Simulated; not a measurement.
Take SrF2 in the fluorite structure (space group Fm-3m, No. 225; a = 5.8573 Å) as the base.

(Cell as relaxed with PBE.)

Levels (PAW): PBE (420 eV, without spin-orbit coupling); r2SCAN (500 eV, spin-orbit coupling left out).

Each level relaxes its own structure.

```tsv
quantity	PBE	r2SCAN
volume per atom	16.75 Å³	16.18 Å³
lattice parameter a	5.857 Å	5.791 Å
band gap	6.78 eV	7.60 eV
gap character	indirect, X → Γ	indirect, X → Γ
electron mass	0.52 mₑ	0.52 mₑ
```

PBE's volume per atom lies 0.57 Å³ above r2SCAN's (3.5 %); PBE's lattice parameter a lies 0.0666 Å above r2SCAN's (1.2 %); PBE's band gap lies 0.82 eV below r2SCAN's; the two agree on the gap character and electron mass. Neither level is exact; r2SCAN is the comparison here, not a measurement.

Effective masses come from finite differences of ±0.01 Å⁻¹. Whether these cells are dynamically stable was not tested.
